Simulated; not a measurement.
Start of a relaxation of zinc blende HgTe, (001) cell, strained to CdTe +3.0% (held in plane at the lattice of CdTe strained by +3 %):

```xyz
4
Lattice="4.8202 0.0000 0.0000 0.0000 4.8202 0.0000 0.0000 0.0000 6.5453" Properties=species:S:1:pos:R:3 pbc="T T T"
Hg     0.0000     0.0000     0.0000
Te     2.4101     0.0000     1.6363
Hg     2.4101     2.4101     3.2727
Te     0.0000     2.4101     4.9090
```

These are PBE (plane waves to 420 eV, PAW) values and carry that method's errors. No spin–orbit coupling. Its k-point mesh 7×7×5, Fermi–Dirac width 0.01 eV.

Held fixed: cell quantities a, b, angles; free forces relaxed under 0.01 eV/Å.

What does it relax into, and how much energy is released?

The energy falls by 0.006 eV, and the end has space group I-4m2, which the start had and the run cannot lower.

```xyz
4
Lattice="4.8202 0.0000 0.0000 0.0000 4.8202 0.0000 0.0000 0.0000 6.4242" Properties=species:S:1:pos:R:3 pbc="T T T"
Hg     0.0000     0.0000     0.0000
Te     2.4101     0.0000     1.6061
Hg     2.4101     2.4101     3.2121
Te     0.0000     2.4101     4.8182
```
